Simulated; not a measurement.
# What x(Cu) = 0.25, 4 atoms, Cmmm does to Ag

Start from Ag in the fcc (Cu type) structure (space group Fm-3m, No. 225; a = 4.054 Å).

The other end (x = 1) is Cu in the fcc (Cu type) structure (space group Fm-3m, No. 225): 11.32 Å³/atom, gap zero.

Now apply this change: Cu replaces 25.0 % of the Ag, ordered in a cell of 4 atoms (starting symmetry Cmmm) and fully relaxed.

All numbers come from DFT with PBEsol, PAW potentials and a 420 eV plane-wave cutoff, no spin-orbit coupling. k-mesh 10×10×16 (Γ-centred); smearing 0.05 eV (Fermi–Dirac), for the changed cell.

The volume per atom decreases by 1.21 Å³ (16.66 Å³ → 15.45 Å³) and the density drops by 0.35 g/cm³ (10.75 g/cm³ → 10.40 g/cm³). The shortest interatomic distance drops by 0.078 Å to 2.789 Å and the band gap remains zero. The mixing energy comes out as +0.09 eV/atom (to 0.01 eV only: unlike meshes or grids) and the deviation of the volume from the linear (Vegard-type) interpolation is +0.8 %.

Each cell is one ordered arrangement of few atoms, which overstates ordering effects compared with a random alloy. No phonon test of stability was made. The final runs are not spin-polarised.
